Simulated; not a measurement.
Base system: CdS in the wurtzite structure (space group P6_3mc, No. 186; a = 4.196 Å, c = 6.830 Å).

The other end (x = 1) is ZnS in the wurtzite structure (space group P6_3mc, No. 186): 20.18 Å³/atom, gap 2.08 eV.

All numbers come from PBE (plane waves to 420 eV, PAW, scalar-relativistic without spin-orbit coupling).

For the base:

* **Valence-band top at Γ**: 0.00, 0.00, -0.04 eV
* **Gap character**: direct at Γ
* **Band gap**: 1.11 eV

The change: a fraction x = 0.5 of the Cd sites is given to Zn, ordered in a cell of 12 atoms (starting symmetry Cm) and fully relaxed.

Starting cell:

```xyz
12
Lattice="-4.0327 0.0000 0.0000 0.0000 0.0000 -6.5634 2.0163 -10.4772 0.0000" Properties=species:S:1:pos:R:3 pbc="T T T"
Cd    -2.0163    -8.1489    -0.0055
Zn     0.0000    -4.6565    -0.0055
Zn    -2.0163    -1.1641    -0.0055
Cd     0.0000    -9.3131    -3.2872
Cd    -2.0163    -5.8207    -3.2872
Zn     0.0000    -2.3283    -3.2872
S     -2.0163    -8.1489    -4.0980
S      0.0000    -4.6565    -4.0980
S     -2.0163    -1.1641    -4.0980
S      0.0000    -9.3131    -0.8163
S     -2.0163    -5.8207    -0.8163
S      0.0000    -2.3283    -0.8163
```

**Question.** What does the calculation give for the valence-band top at Γ, gap character, band gap and mixing energy after the change?

**Answer.** The valence-band top at Γ (three highest levels, from the VBM) changes from 0.00, 0.00, -0.04 eV to 0.00, -0.11, -0.16 eV; the gap character (in this cell's own zone, which can be folded) stays direct at Γ; the band gap grows by 0.28 eV, from 1.11 eV to 1.39 eV; the mixing energy comes out as +21 meV/atom.

Each cell is one ordered arrangement of few atoms, which overstates ordering effects compared with a random alloy. Whether these cells are dynamically stable was not tested. Labels are those of the standard path for the cell's own space group.

The program is a code for electronic structure.
